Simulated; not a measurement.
**Several settings converged on YZnCuP₂ (P3m1, 5 atoms in the cell)**

```xyz
5
Lattice="3.9753 0.0000 0.0000 -1.9876 3.4427 0.0000 0.0000 0.0000 6.5642" Properties=species:S:1:pos:R:3 pbc="T T T"
Y      0.0000     2.2951     6.5127
Zn     0.0000     0.0000     2.4715
Cu     1.9876     1.1476     4.1979
P      1.9876     1.1476     1.6850
P      0.0000     0.0000     4.8755
```

Base method: LDA (PW92), default PAW files made with PBE (plane waves).

Base settings: basis.ecutwfc = 30.9 Ry; kpoints.mp_grid.grid = 7 7 4; hamiltonian.xc = lda; hamiltonian.pseudopotentials = {kind: paw} (the program's default PAW files); scf.occupations.method = gaussian; scf.occupations.width = 0.0073 Ry.

The count of work is k-points × plane waves × bands × iterations; it is no time. Core times come from one kind of shared machine, to one figure; runs under 30 s give none.

**The width of Fermi-Dirac smearing**

In this ladder: kpoints.mp_grid.grid = 12 12 7; scf.occupations.method = fermi_dirac.

Narrow widths need finer meshes than wide ones, so the last steps can hold mesh noise.

Only quantities that move along the ladder and can be compared are tabulated; pressure and forces are left out, as mesh noise rules them at narrow widths.

| scf.occupations.width | free energy less the last step's (meV/atom) | energy extrapolated to zero width less the last step's (meV/atom) |
|---|---|---|
| 0.0735 Ry | -553.37 | 161.17 |
| 0.0367 Ry | -83.63 | 34.53 |
| 0.022 Ry | -19.19 | 8.47 |
| 0.0147 Ry | -5.96 | 2.41 |
| 0.0073 Ry | -0.78 | 0.20 |
| 0.0037 Ry | 0.00 | 0.00 |

Widest scf.occupations.width that holds the energy extrapolated to zero width within 0.5 meV/atom of the last step, with all finer ones: 0.0073 Ry; the step before is off by 2.4 meV/atom.

Widest scf.occupations.width that holds the free energy within 2 meV/atom of the last step, with all finer ones: 0.0073 Ry; the step before is off by 6.0 meV/atom.

**The width of Methfessel-Paxton smearing**

In this ladder: kpoints.mp_grid.grid = 12 12 7; scf.occupations.method = methfessel_paxton.

Narrow widths need finer meshes than wide ones, so the last steps can hold mesh noise.

Only quantities that move along the ladder and can be compared are tabulated; pressure and forces are left out, as mesh noise rules them at narrow widths.

```csv
scf.occupations.width,free energy less the last step's (meV/atom)
0.0367 Ry,2.11
0.022 Ry,0.37
0.0147 Ry,0.08
0.0073 Ry,-0.02
0.0037 Ry,0.00
```

Widest scf.occupations.width that holds the free energy within 0.5 meV/atom of the last step, with all finer ones: 0.022 Ry; the step before is off by 2.1 meV/atom.

**The mesh under tetrahedron occupations**

In this ladder: scf.occupations.method = tetrahedron; scf.occupations.width = default.

Only quantities that move along the ladder and can be compared are tabulated.

| kpoints.mp_grid.grid | free energy less the last step's (meV/atom) | pressure (GPa) | largest difference of a force vector from the last step's (eV/Å) | count of work / last | core time / last (rough) |
|---|---|---|---|---|---|
| 4 4 2 | 21.38 | -7.08 | 0.184 | 0.015 | – |
| 5 5 3 | 8.31 | -7.18 | 0.055 | 0.022 | – |
| 6 6 3 | 4.37 | -7.19 | 0.036 | 0.028 | – |
| 8 8 4 | 1.02 | -7.21 | 0.016 | 0.062 | – |
| 9 9 5 | 0.52 | -7.21 | 0.012 | 0.089 | – |
| 12 12 6 | 0.10 | -7.22 | 0.006 | 0.18 | 0.2 |
| 14 14 8 | 0.03 | -7.22 | 0.005 | 0.30 | 0.3 |
| 18 18 10 | 0.00 | -7.22 | 0.002 | 0.59 | 0.6 |
| 22 22 12 | 0.00 | -7.22 | 0.000 | 1.0 | 1 |

Coarsest kpoints.mp_grid.grid that holds the free energy within 5 meV/atom of the last step, with all finer ones: 6 6 3, at 0.028 of the last step's count of work; the step before is off by 8.3 meV/atom.

Coarsest kpoints.mp_grid.grid that holds the pressure within 0.1 GPa of the last step, with all finer ones: 5 5 3, at 0.022 of the last step's count of work; the step before is off by 0.14 GPa.

On the base run: the starting cell comes from a database of computed structures (which also holds hypothetical and non-ambient phases and stackings), without a prior relaxation at this level. Its lattice was rescaled by up to half a per cent. One atom was moved a little off its site on purpose. Spin polarisation is off. In the base run, with a pressure of about -7 GPa the cell is away from its equilibrium volume at this level. The program's pressure includes its estimate of the finite-basis (Pulay) stress.

Left out of this page: 4 runs of the series outside the window shown, repeating another row's setting, or not comparable; 1 run of the series unsound by tests on forces, stress, charge or solver warnings.

Keys are those of the program.
